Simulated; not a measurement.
## PdP$_{2}$ (space group C2/c, No. 15; a cell from a computed database, its experimental status unchecked)

PdP$_{2}$ has the monoclinic space group C2/c (No. 15), Pearson symbol mS12. Cell: a = 6.7779 Å, b = 5.8458 Å, c = 5.8554 Å, α = 90.00°, β = 122.01°, γ = 90.00°. P on 8f is coordinated by 2 P at 2.213–2.226 Å and 2 Pd at 2.328 Å. Pd on 4c is coordinated by 4 P at 2.328 Å (square planar). (Neighbours: up to the widest gap in distance over summed covalent radii, below 1.35, at either atom; cation-cation and far metal-metal contacts left out.)
(The calculation used a cell of 6 atoms; values per cell refer to that cell.)

Level of theory: plane-wave PAW DFT at the PBEsol level (unnamed code 420 eV), spin-orbit coupling left out. Γ-centred 8×8×7 mesh, Fermi–Dirac width 0.05 eV.

| Quantity | Result |
|---|---|
| Volume per atom | 16.39 Å³ |
| Density | 5.68 g/cm³ |
| Band gap | 0.30 eV (uncertain: the edges found on the path are not clean extrema) |
| Total energy | -2796.075 eV/atom (σ→0; compares only within this code and set-up) |

No phonon test of stability was made. A zero or small gap of PdP2 can be the functional's error rather than a property of the material.
